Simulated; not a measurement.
Starting structure for O on the 1x1 (111) surface of fcc Ag, one in a 2x1 cell, started at the site 'bridge Ag-Ag (span 2.9 Å)'.

```yaml
crystal:
  lattice:
    - [5.86677, 0.00000, 0.00000]
    - [-1.46669, 2.54038, 0.00000]
    - [0.00000, 0.00000, 26.50000]
  atoms:
    - { symbol: Ag, position: [0.16667, 0.66667, 0.36572] }
    - { symbol: Ag, position: [0.66667, 0.66667, 0.36572] }
    - { symbol: Ag, position: [0.33333, 0.33333, 0.45551] }
    - { symbol: Ag, position: [0.83333, 0.33333, 0.45551] }
    - { symbol: Ag, position: [0.00000, 0.00000, 0.54449] }
    - { symbol: Ag, position: [0.50000, 0.00000, 0.54449] }
    - { symbol: Ag, position: [0.16667, 0.66667, 0.63428] }
    - { symbol: Ag, position: [0.66667, 0.66667, 0.63428] }
    - { symbol: O, position: [0.16667, 0.16667, 0.69466] }
```

Method: PBE (plane waves to 420 eV, PAW).

Slab: 9 atoms, 7.1 Å thick at the start under the adsorbate (thin: gaps and levels are the slab's own); k 6x12x1, smearing 0.1 eV, dipole-corrected; 4 atoms held, the rest relaxed; held to the start's symmetry, so lower structures may exist; spin-polarised, no spin-orbit, no U, no dispersion correction. Held atoms (counted from 1): 1, 2, 3, 4.

Q: Which atoms move most when this structure relaxes, how far, and what energy is gained?

A: the energy falls by 0.64 eV. The run ends with a moment of 0.4 μB a cell. At the end it is bonded to 3 Ag. In PBE it is, or lies within 0.03 eV of, the lowest of the starts that converged. Moves over a fifth of the largest (Å, atoms counted from 1):

| atom | Δx | Δy | Δz |
|---|---|---|---|
| O9 | 0.78 | 0.45 | -0.40 |

Path of the relaxation:

| step | E − E_final (eV) | largest force component (eV/Å) |
|---|---|---|
| 1 | 0.643 | 1.210 |
| 2 | 0.512 | 0.549 |
| 4 | 0.362 | 0.613 |
| 5 | 0.169 | 0.500 |
| 6 | 0.074 | 0.372 |
| 7 | 0.011 | 0.223 |
| 9 | 0.001 | 0.044 |
| 10 | 0.000 | 0.004 |
